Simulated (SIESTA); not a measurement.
A user runs SIESTA on the (101) slab of Zr (cut from a parent of space group no. 191; 5 atoms in the cell) and asks whether the run is sound. The aim is a self-consistent single point with DFT, GGA revPBE, numerical atomic orbitals TZP, PseudoDojo PBE standard norm-conserving potentials (rewritten from UPF to PSML).

Cell that was meant: a = 3.0130 Å, b = 4.2809 Å, c = 21.8880 Å, α = 90.00°, β = 90.00°, γ = 69.40°.

Part of the input:

```
SystemName  Zr
SystemLabel Zr

NumberOfAtoms                4
NumberOfSpecies              1
%block ChemicalSpeciesLabel
  1 40 Zr
```

Output (repeated stretches shortened):

```
reinit: Reading from file input.fdf

reinit: System Name: Zr
reinit: System Label: Zr

   [... lines left out ...]
        1.506481    4.007085    0.000000
        0.000000    0.000000   21.888000

outcell: Cell vector modules (Ang)   :    3.012962    4.280913   21.888000
outcell: Cell angles (23,13,12) (deg):     90.0000     90.0000     69.3960
outcell: Cell volume (Ang**3)        :    264.2581
new_DM -- step:     1
Initializing Density Matrix...

Attempting to read DM from file... Failed...
DM filled with atomic data:

InitMesh: MESH = 32 x 48 x 250 = 384000
InitMesh: Mesh cutoff (required, used) =   350.000   355.820 Ry

stepf: Fermi-Dirac step function
        iscf     Eharris(eV)        E_KS(eV)     FreeEng(eV)     dDmax    Ef(eV) dHmax(eV)
   scf:    1    -5422.170856    -5486.016493    -5486.246526  1.658482 -5.059981 23.487282
   scf:    2    -5438.519181    -5492.102805    -5492.453578  0.293874 -3.996189 19.515705
   scf:    3    -5499.550051    -5504.597736    -5504.897522  0.120173 -4.290780  4.850528
   scf:    4    -5459.648594    -5491.969010    -5492.423322  0.361730 -3.077211 21.138057
   scf:    5    -5510.462761    -5503.715513    -5504.122282  0.237164 -3.546037  8.354340
   [... 12 lines left out ...]
   scf:   18    -5505.740445    -5505.740447    -5506.107440  0.000029 -3.870814  0.000104
   scf:   19    -5505.740447    -5505.740447    -5506.107440  0.000014 -3.870828  0.000092
   scf:   20    -5505.740445    -5505.740446    -5506.107440  0.000022 -3.870857  0.000043
   scf:   21    -5505.740445    -5505.740445    -5506.107440  0.000004 -3.870864  0.000038
SCF Convergence by DM+H criterion
max |DM_out - DM_in|         :     0.0000037188
max |H_out - H_in|      (eV) :     0.0000381789
SCF cycle converged after 21 iterations

Using DM_out to compute the final energy and forces

siesta: E_KS(eV) =            -5505.7404

siesta: E_KS - E_eggbox =     -5505.7404

siesta: Atomic forces (eV/Ang):
     1    0.000484   -0.180185    0.000101
     2    0.000029    0.609875   -0.191379
     3   -0.000147   -0.610668    0.189711
     4   -0.000158    0.179761   -0.000374
   Tot    0.000208   -0.001217   -0.001941
   Max    0.610668
   Res    0.271149    sqrt( Sum f_i^2 / 3N )
   Max    0.610668    constrained

Stress tensor Voigt[x,y,z,yz,xz,xy] (kbar):        4.23       32.66       -2.28        0.85       -0.00        0.00
   [... lines left out ...]
siesta: FreeEng =     -5506.107440
siesta: Cell volume =        264.258089 Ang**3
   [... lines left out ...]

siesta: Pressure (static):
siesta:                Solid            Molecule  Units
siesta:          -0.00007842         -0.00009514  Ry/Bohr**3
siesta:          -0.00720049         -0.00873522  eV/Ang**3
siesta:         -11.53646121        -13.99535978  kBar

siesta: Electric dipole (a.u.)  =   -0.000000   -0.000000   -0.000004
siesta: Electric dipole (Debye) =   -0.000000   -0.000000   -0.000010
```

Q: Can these results be used? Check the input.

A: The run is not sound. The fault is an atom count that does not match the list of atoms. The program trusts the stated count: too many runs off the end of the list, too few can drop atoms without a word. To fix it, make the count match the list. The run converged in 21 iterations without an error; against the sound input the free energy goes up by 113 meV/atom and the largest force goes from 0.454 to 0.639 eV/Å.

The sound input it was made from differs as follows (other fixes are possible):
```diff
-NumberOfAtoms                4
+NumberOfAtoms                5
```

With that input, the run converged in 20 iterations: free energy E − TS -6883.1991 eV; Fermi level (on the code's own zero) -4.18 eV; pressure averaged over the cell with its vacuum -0.97 GPa; largest force (vector length) 0.454 eV/Å (DFT, GGA revPBE, numerical atomic orbitals TZP, PseudoDojo PBE standard norm-conserving potentials (rewritten from UPF to PSML)).

On the sound input: the starting cell comes from a database of computed structures (which also holds hypothetical and non-ambient phases and stackings), without a prior relaxation at this level. The slab is cut from that crystal, and its faces are unrelaxed. Its lattice was rescaled in the plane by a random factor within 2.5 % of one. Values carry the incompleteness of an atom-centred basis.
